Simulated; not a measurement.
A calculation on AlH3 (R-3c, No. 167; start mp-23933) returned lattice constant a 4.294 Å, lattice parameter c 11.687 Å, equilibrium volume per atom 7.78 Å³/atom, formation enthalpy -0.133 eV/atom.

Which level of theory produced these numbers?
A) PBEsol
B) PBE-D4
C) PBE-D3(BJ)
D) LDA

D, LDA

The others give: PBE-D3(BJ) 4.340 Å, 11.735 Å, 7.98 Å³/atom, -0.027 eV/atom; PBEsol 4.344 Å, 11.772 Å, 8.02 Å³/atom, -0.031 eV/atom; PBE-D4 4.361 Å, 11.760 Å, 8.07 Å³/atom, -0.019 eV/atom.

Unless a cell is named, each level is at its own relaxed cell (LDA 7.78, PBE-D3(BJ) 7.98, PBE-D4 8.07, PBEsol 8.02 Å³/atom).

Caveats: the relaxation could not lower the start's symmetry, so the cell can be a saddle point above a distorted one (PBE-D3(BJ), PBEsol, PBE-D4, LDA). The program's density-functional and Hartree–Fock values are scalar-relativistic unless marked +SOC, with PAW data made under PBE.

A start named mp-… is a Materials Project structure, which can be a computed phase never made.
